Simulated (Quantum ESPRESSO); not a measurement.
Output of a Quantum ESPRESSO run (abridged):

```
     file Nb.pbe-spn-kjpaw_psl.0.3.0.UPF: wavefunction(s)  4S 4P renormalized
     file C.pbe-n-kjpaw_psl.1.0.0.UPF: wavefunction(s)  2S 2P renormalized
     Message from routine setup:
     using ibrav=0 with symmetry is DISCOURAGED, use correct ibrav instead
     G-vector sticks info
     --------------------
     sticks:   dense  smooth     PW     G-vecs:    dense   smooth      PW
     Sum        1177     583    187                26813     9409    1687

     bravais-lattice index     =            0
     lattice parameter (alat)  =       5.9805  a.u.
     unit-cell volume          =     151.2515 (a.u.)^3
     number of atoms/cell      =            2
     number of atomic types    =            2
     number of electrons       =        17.00
     number of Kohn-Sham states=           13
     kinetic-energy cutoff     =      60.0000  Ry
     charge density cutoff     =     480.0000  Ry
     scf convergence threshold =      1.0E-10
     mixing beta               =       0.7000
     number of iterations used =            8  plain     mixing
     Exchange-correlation= SLA  PW   PBX  PBC
                           (   1   4   3   4   0   0   0)

     crystal axes: (cart. coord. in units of alat)
               a(1) = (   0.000000   0.707107   0.707107 )
               a(2) = (   0.707107   0.000000   0.707107 )
               a(3) = (   0.707107   0.707107   0.000000 )

     reciprocal axes: (cart. coord. in units 2 pi/alat)
               b(1) = ( -0.707107  0.707107  0.707107 )
               b(2) = (  0.707107 -0.707107  0.707107 )
               b(3) = (  0.707107  0.707107 -0.707107 )

     ./Nb.pbe-spn-kjpaw_psl.0.3.0.UPF
     Pseudo is Projector augmented-wave + core cor, Zval = 13.0
     Shape of augmentation charge: PSQ
     Using radial grid of 1227 points,  6 beta functions with:
     Q(r) pseudized with 0 coefficients

     ./C.pbe-n-kjpaw_psl.1.0.0.UPF
     Pseudo is Projector augmented-wave + core cor, Zval =  4.0
     Shape of augmentation charge: PSQ
     Using radial grid of 1073 points,  4 beta functions with:
     Q(r) pseudized with 0 coefficients

     atomic species   valence    mass     pseudopotential
     Nb               13.00    92.90640     Nb( 1.00)
     C                 4.00    12.01100     C ( 1.00)

     48 Sym. Ops., with inversion, found

   Cartesian axes

     site n.     atom                  positions (alat units)
         1        Nb     tau(   1) = (   0.0000000   0.0000000   0.0000000  )
         2        C      tau(   2) = (   0.7071068   0.7071068   0.7071068  )

     number of k points=   165  Fermi-Dirac smearing, width (Ry)=  0.0073

     Number of k-points >= 100: set verbosity='high' to print them.

     Dense  grid:    26813 G-vectors     FFT dimensions: (  45,  45,  45)

     Smooth grid:     9409 G-vectors     FFT dimensions: (  30,  30,  30)

     Initial potential from superposition of free atoms

     starting charge      16.9978, renormalised to      17.0000

     Self-consistent Calculation

     iteration #  1     ecut=    60.00 Ry     beta= 0.70
     Davidson diagonalization with overlap
     ethr =  1.00E-02,  avg # of iterations =  2.2

     total energy              =    -352.22767906 Ry
     estimated scf accuracy    <       1.06673707 Ry

     iteration #  2     ecut=    60.00 Ry     beta= 0.70
     Davidson diagonalization with overlap
     ethr =  6.27E-03,  avg # of iterations =  2.1

     total energy              =    -352.36813508 Ry
     estimated scf accuracy    <       2.39791673 Ry

     iteration #  3     ecut=    60.00 Ry     beta= 0.70
     Davidson diagonalization with overlap
     ethr =  6.27E-03,  avg # of iterations =  2.0

     total energy              =    -352.79326423 Ry
     estimated scf accuracy    <       0.01300830 Ry

   [... 10 blocks of this kind left out ...]

     iteration # 14     ecut=    60.00 Ry     beta= 0.70
     Davidson diagonalization with overlap
     ethr =  1.10E-11,  avg # of iterations =  2.0

     total energy              =    -352.79155195 Ry
     estimated scf accuracy    <          3.1E-10 Ry

     iteration # 15     ecut=    60.00 Ry     beta= 0.70
     Davidson diagonalization with overlap
     ethr =  1.81E-12,  avg # of iterations =  2.2

     End of self-consistent calculation

     Number of k-points >= 100: set verbosity='high' to print the bands.

     the Fermi energy is    18.8867 ev

!    total energy              =    -352.79155195 Ry
     estimated scf accuracy    <          4.9E-11 Ry
     smearing contrib. (-TS)   =      -0.00172388 Ry
     internal energy E=F+TS    =    -352.78982807 Ry

     The total energy is F=E-TS. E is the sum of the following terms:
     one-electron contribution =      -5.71447362 Ry
     hartree contribution      =      14.85535385 Ry
     xc contribution           =     -33.57938815 Ry
     ewald contribution        =    -113.68688605 Ry
     one-center paw contrib.   =    -214.66443409 Ry

     convergence has been achieved in  15 iterations

     Forces acting on atoms (cartesian axes, Ry/au):

     atom    1 type  1   force =    -0.00000000   -0.00000000    0.00000000
     atom    2 type  2   force =     0.00000000    0.00000000   -0.00000000

     Total force =     0.000000     Total SCF correction =     0.000000

          total   stress  (Ry/bohr**3)                   (kbar)     P=       22.35
   0.00015196   0.00000000   0.00000000           22.35        0.00        0.00
   0.00000000   0.00015196   0.00000000            0.00       22.35        0.00
   0.00000000   0.00000000   0.00015196            0.00        0.00       22.35

   JOB DONE.
```

Q: What input produced this log?

A: Other spellings and defaults could give the same log, and not every line can be read from it. The input that was run (DFT, PBE, plane waves, SSSP 1.1.2 precision (PBE) pseudopotentials):

```fortran
&control
    calculation = 'scf',
    prefix = 'run',
    outdir = './tmp/',
    pseudo_dir = './',
    tprnfor = .true.,
    tstress = .true.,
/
&system
    ibrav = 0,
    nat = 2,
    ntyp = 2,
    ecutwfc = 60,
    ecutrho = 480,
    occupations = 'smearing',
    smearing = 'fermi-dirac',
    degauss = 0.0073499,
/
&electrons
    conv_thr = 1e-10,
/
ATOMIC_SPECIES
Nb    92.9064  Nb.pbe-spn-kjpaw_psl.0.3.0.UPF
C     12.0110  C.pbe-n-kjpaw_psl.1.0.0.UPF
ATOMIC_POSITIONS angstrom
Nb    0.00000000    0.00000000    0.00000000
C     2.23781600    2.23781600    2.23781600
K_POINTS automatic
17 17 17  0 0 0
CELL_PARAMETERS angstrom
   0.00000000     2.23781600     2.23781600
   2.23781600     0.00000000     2.23781600
   2.23781600     2.23781600     0.00000000
```

The starting cell comes from a database of computed structures (which also holds hypothetical and non-ambient phases and stackings), without a prior relaxation at this level. Its lattice was rescaled by a random factor within 2.5 % of one. Spin polarisation is off.
